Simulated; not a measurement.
Input:

```
LiF
1.0
    0.00000     1.95870     2.03890
    1.95870     0.00000     2.03890
    1.95870     1.95870     0.00000
Li F
1 1
Cartesian
  0.00000   0.00000   0.00000
  1.95870   1.95870   2.03890
```

Computed with PBE, rigid bands (plane waves, PAW, scalar-relativistic). Condition of this run: biaxial stress in (001) of 3.6 GPa (compression positive) (the target of the relaxation). Geometry: cell and atoms relaxed with PBEsol, then loaded as said.

**Question.** What conductivity effective mass do dilute holes have at 300 K?

**Answer.** 3.8 (x), 3.8 (y), 3.5 (z) mₑ.

**Question.** What conductivity effective mass do dilute electrons have at 300 K?

**Answer.** 0.93 mₑ.

**Question.** And the band gap?

**Answer.** 9.42 eV at this level; semilocal functionals usually fall short of the measured gap.

Rigid bands, one relaxation time for all states, no polarons. Spin-orbit coupling is left out. Geometry: cell and atoms relaxed with PBEsol.
